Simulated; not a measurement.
Cell and atoms of amorphous Ti18O42 on silicon (001): The frame is taken from a snapshot of dynamics held at 300 K (mean kinetic temperature of the stretch 332 K), run with the CHGNet potential and a short-range wall. O atoms were pushed apart under 1.9 Å during the dynamics, to hinder bonds among them. The film was packed at a set density and make-up, and crystal atoms are held in the hot stages. The stretch lasted under a few ps.

```yaml
crystal:
  lattice:
    - [7.73575, 0.00000, 0.00000]
    - [0.00000, 7.73575, 0.00000]
    - [0.00000, 0.00000, 22.41607]
  atoms:
    - { symbol: Si, position: [0.28289, 0.29656, 0.99739] }
    - { symbol: Si, position: [0.16517, 0.79531, 0.96813] }
    - { symbol: Si, position: [0.69622, 0.25859, 0.00018] }
    - { symbol: Si, position: [0.76346, 0.68840, 0.99833] }
    - { symbol: Si, position: [0.24106, 0.98135, 0.07909] }
    - { symbol: Si, position: [0.24770, 0.50230, 0.07196] }
    - { symbol: Si, position: [0.72912, 0.02746, 0.06811] }
    - { symbol: Si, position: [0.76404, 0.47871, 0.07430] }
    - { symbol: Si, position: [0.00000, 0.00000, 0.13539] }
    - { symbol: Si, position: [0.00000, 0.50000, 0.13539] }
    - { symbol: Si, position: [0.50000, 0.00000, 0.13539] }
    - { symbol: Si, position: [0.50000, 0.50000, 0.13539] }
    - { symbol: Si, position: [0.00000, 0.25000, 0.19640] }
    - { symbol: Si, position: [0.00000, 0.75000, 0.19640] }
    - { symbol: Si, position: [0.50000, 0.25000, 0.19640] }
    - { symbol: Si, position: [0.50000, 0.75000, 0.19640] }
    - { symbol: Si, position: [0.25000, 0.25000, 0.25740] }
    - { symbol: Si, position: [0.25000, 0.75000, 0.25740] }
    - { symbol: Si, position: [0.75000, 0.25000, 0.25740] }
    - { symbol: Si, position: [0.75000, 0.75000, 0.25740] }
    - { symbol: Si, position: [0.25045, 0.98749, 0.32155] }
    - { symbol: Si, position: [0.22618, 0.51077, 0.32279] }
    - { symbol: Si, position: [0.73131, 0.00902, 0.31696] }
    - { symbol: Si, position: [0.73894, 0.50770, 0.31905] }
    - { symbol: Si, position: [0.98882, 0.97426, 0.37667] }
    - { symbol: Si, position: [0.97801, 0.55951, 0.38208] }
    - { symbol: Si, position: [0.48845, 0.03581, 0.38003] }
    - { symbol: Si, position: [0.48606, 0.48542, 0.37992] }
    - { symbol: Ti, position: [0.18118, 0.65640, 0.69747] }
    - { symbol: Ti, position: [0.12314, 0.78315, 0.84419] }
    - { symbol: Ti, position: [0.73792, 0.45936, 0.88519] }
    - { symbol: Ti, position: [0.80251, 0.87973, 0.75611] }
    - { symbol: Ti, position: [0.04671, 0.27846, 0.49762] }
    - { symbol: Ti, position: [0.92961, 0.99843, 0.63564] }
    - { symbol: Ti, position: [0.65215, 0.29468, 0.77294] }
    - { symbol: Ti, position: [0.00688, 0.88432, 0.49148] }
    - { symbol: Ti, position: [0.58719, 0.58061, 0.70771] }
    - { symbol: Ti, position: [0.51735, 0.97225, 0.65233] }
    - { symbol: Ti, position: [0.20497, 0.22047, 0.73264] }
    - { symbol: Ti, position: [0.77600, 0.32274, 0.58926] }
    - { symbol: Ti, position: [0.29565, 0.45745, 0.86855] }
    - { symbol: Ti, position: [0.99511, 0.49398, 0.77717] }
    - { symbol: Ti, position: [0.48838, 0.27693, 0.47778] }
    - { symbol: Ti, position: [0.47505, 0.79666, 0.50217] }
    - { symbol: Ti, position: [0.85330, 0.66829, 0.60120] }
    - { symbol: Ti, position: [0.01943, 0.15138, 0.87691] }
    - { symbol: O, position: [0.71034, 0.11541, 0.63316] }
    - { symbol: O, position: [0.63330, 0.06733, 0.74287] }
    - { symbol: O, position: [0.79096, 0.45037, 0.72833] }
    - { symbol: O, position: [0.41656, 0.74812, 0.68930] }
    - { symbol: O, position: [0.49144, 0.87309, 0.57526] }
    - { symbol: O, position: [0.24928, 0.60962, 0.80773] }
    - { symbol: O, position: [0.02583, 0.74961, 0.75480] }
    - { symbol: O, position: [0.95118, 0.77139, 0.41124] }
    - { symbol: O, position: [0.49544, 0.56314, 0.45055] }
    - { symbol: O, position: [0.48572, 0.24608, 0.97640] }
    - { symbol: O, position: [0.13365, 0.42594, 0.69491] }
    - { symbol: O, position: [0.48074, 0.26124, 0.39091] }
    - { symbol: O, position: [0.00770, 0.10793, 0.43402] }
    - { symbol: O, position: [0.25441, 0.66558, 0.91950] }
    - { symbol: O, position: [0.65335, 0.53292, 0.62196] }
    - { symbol: O, position: [0.50676, 0.99857, 0.45357] }
    - { symbol: O, position: [0.12912, 0.96051, 0.92249] }
    - { symbol: O, position: [0.52831, 0.38157, 0.84873] }
    - { symbol: O, position: [0.66067, 0.63706, 0.93883] }
    - { symbol: O, position: [0.22306, 0.81910, 0.48731] }
    - { symbol: O, position: [0.69907, 0.28619, 0.51499] }
    - { symbol: O, position: [0.69885, 0.87552, 0.02267] }
    - { symbol: O, position: [0.92562, 0.95910, 0.83086] }
    - { symbol: O, position: [0.07719, 0.76829, 0.63142] }
    - { symbol: O, position: [0.75477, 0.80997, 0.66997] }
    - { symbol: O, position: [0.81863, 0.28260, 0.93972] }
    - { symbol: O, position: [0.44611, 0.39673, 0.72849] }
    - { symbol: O, position: [0.64626, 0.71940, 0.77426] }
    - { symbol: O, position: [0.29934, 0.83291, 0.02827] }
    - { symbol: O, position: [0.92987, 0.58306, 0.85902] }
    - { symbol: O, position: [0.95980, 0.06946, 0.55809] }
    - { symbol: O, position: [0.98276, 0.44502, 0.44271] }
    - { symbol: O, position: [0.17428, 0.25887, 0.81886] }
    - { symbol: O, position: [0.34837, 0.09250, 0.67860] }
    - { symbol: O, position: [0.99797, 0.09537, 0.70591] }
    - { symbol: O, position: [0.97372, 0.44262, 0.57062] }
    - { symbol: O, position: [0.97873, 0.70992, 0.98640] }
    - { symbol: O, position: [0.28530, 0.25791, 0.51545] }
    - { symbol: O, position: [0.17288, 0.14573, 0.03773] }
    - { symbol: O, position: [0.84762, 0.27645, 0.82257] }
    - { symbol: O, position: [0.83613, 0.76016, 0.53135] }
    - { symbol: O, position: [0.17031, 0.30891, 0.93520] }
```

Method: PBE, scalar-relativistic without spin-orbit coupling (plane waves to 420 eV, PAW). Sampling: a 2×2×1 Γ-centred mesh; Fermi-Dirac width 0.05 eV; no spin polarisation.

What static pressure (without the ions' kinetic part) does the frame have on this sampling and cutoff?

2.7 kbar

Give the DFT forces beside those of the CHGNet potential, and the mean absolute difference of the components.


```csv
atom,Fx,Fy,Fz,Fx CHGNet,Fy CHGNet,Fz CHGNet
Si1,-0.60,-0.79,0.54,-0.12,-0.24,0.41
Si2,0.02,0.04,0.89,0.16,-0.03,0.67
Si3,-0.35,-0.05,1.63,-0.39,0.26,0.61
Si4,1.55,0.26,1.21,0.95,-0.10,0.58
Si5,0.99,0.31,-0.04,0.59,0.26,0.12
Si6,0.66,0.49,1.09,0.40,0.35,0.38
Si7,1.25,1.50,1.54,0.65,0.93,1.40
Si8,-1.85,0.35,-0.56,-0.82,0.00,-0.29
Si9,-1.73,-0.42,0.09,-0.78,-0.33,0.17
Si10,0.99,-0.57,-0.26,0.44,-0.12,0.05
Si11,-0.52,0.53,0.34,-0.20,0.24,0.32
Si12,-0.09,-0.14,-0.89,-0.02,-0.02,-0.34
Si13,0.16,-0.04,0.02,0.11,0.02,-0.04
Si14,-0.28,0.28,0.08,-0.06,0.03,-0.04
Si15,0.03,0.18,0.07,-0.08,0.09,0.01
Si16,0.22,-0.15,-0.12,0.06,-0.08,-0.11
Si17,-0.34,0.05,0.93,-0.27,-0.03,0.22
Si18,0.19,-0.26,-0.07,0.02,-0.21,0.00
Si19,-0.09,0.66,-0.02,-0.01,0.35,-0.04
Si20,-0.42,0.42,0.00,-0.22,0.20,-0.05
Si21,-0.88,0.42,-0.46,-0.46,0.32,-0.13
Si22,0.62,-0.06,-0.33,0.41,-0.06,-0.11
Si23,0.74,-0.90,0.60,0.39,-0.38,0.24
Si24,-0.01,-0.20,0.25,-0.07,-0.12,0.12
Si25,-0.53,0.03,-1.55,-0.22,-0.14,-0.80
Si26,-0.35,0.02,0.11,-0.13,0.33,-0.23
Si27,0.64,0.35,-0.53,0.25,-0.10,-0.58
Si28,-0.17,0.68,-0.86,-0.07,0.46,-0.33
Ti29,1.38,1.95,-1.45,0.98,1.03,-0.65
Ti30,-2.48,0.86,1.14,-1.41,0.81,0.60
Ti31,0.74,0.54,0.01,0.36,0.17,0.30
Ti32,-0.49,1.27,0.94,-0.16,0.89,0.52
Ti33,-0.26,-0.37,1.92,-0.09,0.26,0.24
Ti34,0.38,-1.09,0.41,0.07,-0.70,0.51
Ti35,-0.83,-1.74,-0.09,-0.62,-1.10,0.02
Ti36,0.79,1.49,1.05,0.73,0.88,-0.36
Ti37,-0.88,0.46,-1.23,-0.55,0.17,-0.74
Ti38,0.82,-1.53,1.12,0.95,-1.29,0.49
Ti39,-0.04,0.06,-0.92,0.23,-0.08,-0.55
Ti40,-0.58,-0.20,0.65,-0.24,-0.01,0.27
Ti41,0.25,-1.36,0.87,0.04,-0.70,0.91
Ti42,0.03,-0.96,0.91,0.01,-0.96,0.74
Ti43,-0.02,-0.21,1.02,-0.07,0.43,0.11
Ti44,-1.76,-0.54,-0.73,-0.99,-0.56,-1.31
Ti45,1.26,-1.51,1.17,0.61,-1.10,1.04
Ti46,-0.52,0.41,-0.55,-0.34,-0.12,0.20
O47,-0.41,1.13,-0.64,-0.20,0.88,-0.55
O48,0.59,0.07,0.88,0.50,0.14,0.57
O49,0.47,-0.28,-0.15,0.61,-0.36,-0.05
O50,-0.94,0.14,-0.31,-0.82,0.17,-0.23
O51,-0.07,0.15,-0.17,0.04,0.25,0.49
O52,0.36,-0.76,-1.19,0.47,-0.59,-1.14
O53,-0.41,-0.11,-0.43,-0.30,0.01,-0.30
O54,0.25,0.51,-1.04,0.09,-0.02,-0.36
O55,0.02,-0.83,-0.14,-0.07,-0.30,0.40
O56,0.35,0.49,0.59,-0.22,0.05,0.36
O57,-0.59,-0.14,0.79,-0.42,-0.02,0.34
O58,0.09,0.22,0.08,0.05,-0.05,0.21
O59,-0.17,-1.37,0.40,-0.01,-0.32,0.88
O60,0.47,-0.34,-0.67,0.28,-0.29,-0.39
O61,0.32,-1.52,-0.53,0.16,-0.88,-0.32
O62,0.48,0.61,-0.48,0.20,0.22,0.34
O63,0.16,-0.63,-0.27,0.04,-0.24,-0.08
O64,-0.42,0.24,-0.22,-0.16,0.09,-0.10
O65,-0.13,-0.86,-0.60,0.00,-0.41,-0.57
O66,1.34,-0.49,0.75,0.53,-0.12,0.53
O67,-0.68,0.03,-0.47,-0.33,-0.09,-0.35
O68,-0.42,-2.17,-1.88,-0.29,-1.11,-1.07
O69,0.20,-0.22,0.10,0.22,-0.19,-0.07
O70,-0.55,-0.19,0.41,-0.37,0.06,0.21
O71,0.61,0.76,-0.11,0.45,0.34,-0.23
O72,-0.33,-0.57,0.17,0.23,-0.29,-0.46
O73,0.82,-0.19,0.55,0.40,-0.15,0.33
O74,0.41,0.06,0.94,0.18,0.07,0.88
O75,-1.63,-0.20,-1.74,-1.48,-0.36,-1.30
O76,0.89,0.63,-0.48,0.34,0.42,-0.26
O77,1.20,1.53,-1.49,0.73,0.60,-0.82
O78,0.38,0.32,-0.14,0.22,-0.30,0.65
O79,0.53,0.18,-0.10,0.31,0.32,-0.31
O80,-1.38,0.82,-0.32,-1.53,0.90,0.15
O81,1.02,-0.03,0.63,0.46,-0.03,0.43
O82,0.13,0.03,0.16,0.11,0.00,0.11
O83,-0.20,0.34,0.19,0.00,0.33,0.00
O84,-0.72,0.41,-0.38,-0.35,0.14,-0.13
O85,0.97,0.55,-1.01,0.65,0.15,-0.75
O86,-0.03,0.27,0.77,-0.07,0.56,0.28
O87,-1.48,0.18,-1.64,-0.93,0.14,-1.02
O88,0.82,0.70,-0.78,0.20,0.36,-0.83
```
(forces in eV/Å)
Mean absolute difference 0.308 eV/Å against an r.m.s. DFT component of 0.77 eV/Å.
